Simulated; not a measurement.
Consider this model of molten In9Ga9Zn9O38Si. The frame is taken from the liquid, at a set temperature of 2300 K (mean kinetic temperature of the stretch 2402 K), run with the CHGNet potential and a short-range wall. O atoms were pushed apart under 1.9 Å during the dynamics, to hinder bonds among them. The volume is set by the preparation, not predicted. It is a model cell: composition and starting density were chosen by hand, and all elements were melted together. Levels lie close to the Fermi energy in this frame, and no moments were tried. The stretch lasted under a few ps.

```
CELL_PARAMETERS angstrom
      9.42978     0.00000     0.00000
      0.00000     9.42978     0.00000
      0.00000     0.00000     9.42978
ATOMIC_POSITIONS crystal
  In 0.06585 0.45658 0.08719
  In 0.43550 0.21398 0.07746
  In 0.25300 0.88041 0.89686
  In 0.03456 0.54928 0.79082
  In 0.83073 0.08247 0.65280
  In 0.16452 0.23499 0.44551
  In 0.32056 0.73850 0.18754
  In 0.48154 0.26985 0.72239
  In 0.74092 0.37631 0.85827
  Ga 0.06082 0.67076 0.38071
  Ga 0.10156 0.21873 0.77730
  Ga 0.72084 0.05576 0.99741
  Ga 0.52281 0.59469 0.47490
  Ga 0.61316 0.52848 0.15060
  Ga 0.56262 0.77894 0.71378
  Ga 0.71966 0.70406 0.95604
  Ga 0.81927 0.22802 0.24919
  Ga 0.84298 0.79051 0.56778
  Zn 0.21372 0.66705 0.59150
  Zn 0.10089 0.07820 0.15199
  Zn 0.41169 0.56519 0.88537
  Zn 0.06533 0.94730 0.43654
  Zn 0.64275 0.96886 0.37172
  Zn 0.84485 0.42164 0.50717
  Zn 0.59300 0.27189 0.40479
  Zn 0.96122 0.88196 0.88448
  Zn 0.84062 0.76118 0.16924
  O  0.43016 0.64606 0.62507
  O  0.75576 0.14634 0.42273
  O  0.58311 0.42376 0.54853
  O  0.90921 0.34747 0.75466
  O  0.11604 0.67480 0.17996
  O  0.99411 0.91169 0.09939
  O  0.69083 0.91847 0.59910
  O  0.15941 0.38600 0.86465
  O  0.78096 0.91075 0.86824
  O  0.64080 0.73589 0.13517
  O  0.04543 0.44787 0.31238
  O  0.55217 0.36278 0.98691
  O  0.09219 0.05804 0.89820
  O  0.96507 0.89659 0.65545
  O  0.32876 0.90054 0.67654
  O  0.27866 0.05383 0.42604
  O  0.75182 0.61428 0.52887
  O  0.29220 0.95366 0.11958
  O  0.03014 0.54616 0.56971
  O  0.68751 0.15759 0.83063
  O  0.90202 0.25213 0.05018
  O  0.20564 0.78939 0.40154
  O  0.62033 0.59514 0.79697
  O  0.50835 0.13251 0.56485
  O  0.21341 0.67015 0.81088
  O  0.38881 0.11420 0.89398
  O  0.36706 0.27356 0.26416
  O  0.29227 0.29528 0.63096
  O  0.00046 0.18005 0.58214
  O  0.46781 0.77559 0.89499
  O  0.73206 0.40766 0.26748
  O  0.31662 0.50922 0.07657
  O  0.00629 0.14465 0.31280
  O  0.47299 0.85706 0.41282
  O  0.88743 0.57947 0.95026
  O  0.89565 0.81572 0.38672
  O  0.63913 0.08677 0.15364
  O  0.47618 0.56890 0.27644
  Si 0.40722 0.97344 0.51031
```

Computed with PBE, scalar-relativistic without spin-orbit coupling (plane waves to 420 eV, PAW). Sampling: the zone centre alone; Fermi-Dirac width 0.1 eV; no spin polarisation. One k-point is coarse where levels lie close to the Fermi energy, as here: forces can move by some tenths of an eV/Å on a denser mesh.

Task: What static pressure (without the ions' kinetic part) does the frame have on this sampling and cutoff?

Result: 3.12 GPa

Task: List the forces that the calculation returns.

Result: 
```csv
atom,Fx,Fy,Fz
In1,1.28,-0.51,1.03
In2,-1.80,-2.17,0.55
In3,2.22,2.11,-0.38
In4,-0.45,-0.85,-1.10
In5,-2.22,0.90,0.90
In6,1.59,3.07,-0.72
In7,1.23,-0.09,0.54
In8,-0.92,-0.52,1.32
In9,-1.55,0.94,2.71
Ga10,-2.24,-3.98,-2.46
Ga11,0.58,0.31,-0.51
Ga12,1.87,-0.16,-3.37
Ga13,2.27,-1.26,-2.35
Ga14,-0.50,-2.38,0.98
Ga15,-1.99,0.49,0.28
Ga16,-1.25,0.27,-3.86
Ga17,2.28,-0.03,-2.14
Ga18,-3.00,-3.99,-0.21
Zn19,2.33,1.05,1.13
Zn20,0.72,-1.01,-1.63
Zn21,-0.85,0.22,0.54
Zn22,0.61,1.33,-0.05
Zn23,0.60,0.48,-0.25
Zn24,0.16,1.32,0.24
Zn25,-2.42,0.81,0.53
Zn26,4.30,0.64,0.86
Zn27,3.10,2.07,1.96
O28,-1.64,0.80,0.47
O29,-0.37,-0.56,-0.38
O30,0.26,-2.97,0.43
O31,1.51,0.33,-2.20
O32,-2.61,-0.81,-0.70
O33,-2.49,-2.09,-0.53
O34,-1.63,-1.87,0.07
O35,0.16,-0.46,1.60
O36,-4.49,-1.28,1.55
O37,1.14,-0.70,-0.27
O38,-0.23,-0.06,0.76
O39,2.30,3.51,-0.63
O40,0.11,0.21,-0.92
O41,2.62,0.33,1.13
O42,1.89,1.27,-3.31
O43,-0.68,-1.15,-0.03
O44,-0.28,1.44,-0.03
O45,-0.27,-0.71,-0.58
O46,0.79,1.61,-0.86
O47,0.27,0.22,-1.33
O48,-1.02,-0.01,1.32
O49,0.70,-0.13,1.85
O50,2.30,-0.35,2.05
O51,-0.39,-3.94,-2.79
O52,-0.34,0.80,0.06
O53,0.36,0.78,-0.81
O54,0.03,0.15,1.63
O55,-3.15,0.22,-0.29
O56,2.14,0.26,1.09
O57,0.26,0.76,0.62
O58,-0.52,0.06,0.05
O59,-0.15,0.91,-1.17
O60,0.36,-0.54,-0.46
O61,2.44,-1.16,-1.69
O62,-1.23,0.71,1.29
O63,1.22,-0.08,-2.76
O64,-0.72,0.31,3.19
O65,-0.84,1.36,2.53
Si66,-3.76,3.77,5.49
```
(forces in eV/Å)
